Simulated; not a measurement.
Base system: MoSe2 in the 2H-MoS2 type structure (space group P6_3/mmc, No. 194; a = 3.3054 Å, c = 13.0957 Å; layered, stacked along the Cartesian z axis).

The other end (x = 1) is MoS₂ (space group P6_3/mmc, No. 194; layered, stacked along the Cartesian z axis): 18.07 Å³/atom, gap 1.01 eV.

Level of theory: DFT with r2SCAN+rVV10, PAW potentials and a 500 eV plane-wave cutoff, spin-orbit coupling left out.

S replaces a fraction x of Se; each row is one arrangement (x, atoms in the cell, starting space group or random), fully relaxed.

One change was made to it. Results:

| quantity | base | after |
|---|---|---|
| gap character (in this cell's own zone, which can be folded) | – | indirect, Γ → Γ–Z (62 % along) |
| valence-band top at Γ (three highest levels, from the VBM) | 0.00, -0.98, -1.03 eV | 0.00, -0.91, -1.03 eV |
| band gap | 0.98 eV | 0.88 eV |

Question: Name the change that was made.
A. x(S) = 0.375, 12 atoms, P3m1 (arrangement B)
B. x(S) = 0.625, 12 atoms, Pm
C. x(S) = 0.5, 12 atoms, Pm

Answer: C, x(S) = 0.5, 12 atoms, Pm. For comparison, the band gap in the other runs: x(S) = 0.375, 12 atoms, P3m1 (arrangement B) gives 0.65 eV; x(S) = 0.625, 12 atoms, Pm gives 0.75 eV.

These are small ordered cells, not random alloys; other orderings at the same x differ. Stability against distortions was not tested. k-point labels follow each cell's own Brillouin zone.
